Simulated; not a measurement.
Surface: alpha-Al2O3(0001), fully hydroxylated, (sqrt3 x sqrt3)R30 cell, 3 oxygen layers, lowest OH layer fixed; cell 8.3 x 8.3 Å at 120°; about 4 Å thick over the host's atoms, 18 atoms held. Level of theory: PBE-D3(BJ) (plane waves to 420 eV, PAW). k mesh 1 x 1 x 1. The slab states were run without spin polarisation. Results hold for this slab, coverage and mesh. No zero-point or entropy terms are included. Each state was relaxed from one prepared geometry.

End state of this step: TMB exchanges a ligand with a surface O-H group and alkane forms. Atoms near the product:

```
atom     x (Å)   y (Å)   z (Å)
------  ------  ------  ------
O(2)    -4.107   6.980   6.189
O(4)    -6.317   8.326   6.176
O(5)    -1.568   8.345   6.197
O(7)    -4.020   9.574   6.183
Al(9)   -2.440   9.683   5.291
Al(14)  -4.795   8.273   4.982
H(50)   -3.133   6.982   6.254
H(51)   -3.788   8.148   8.454
H(52)   -5.887   8.526   7.019
H(53)   -1.372   8.688   7.080
H(55)   -4.532  10.401   6.203
B(a0)   -3.835  12.555   7.764
C(a1)   -2.578  12.192   8.669
H(a2)   -2.858  11.297   9.250
H(a3)   -1.622  11.949   8.197
H(a4)   -2.438  12.983   9.424
C(a5)   -3.721   8.336   9.531
H(a6)   -2.748   8.786   9.767
H(a7)   -4.513   9.033   9.832
H(a8)   -3.831   7.398  10.086
C(a9)   -5.105  12.948   8.663
H(a10)  -6.005  12.353   8.442
H(a11)  -4.904  12.795   9.732
H(a12)  -5.353  14.015   8.548
```

Q: What energy does it take to move CH4 into the gas, one a cell, with the surface relaxed behind it, and what are its closest contacts before it leaves?

A: 0.21 eV. Its closest contacts to the rest of the cell: H(a6)...H(a2) 2.57 Å, H(51)...O(2) 2.57 Å, H(51)...H(52) 2.57 Å.

Here TMB is trimethylboron.
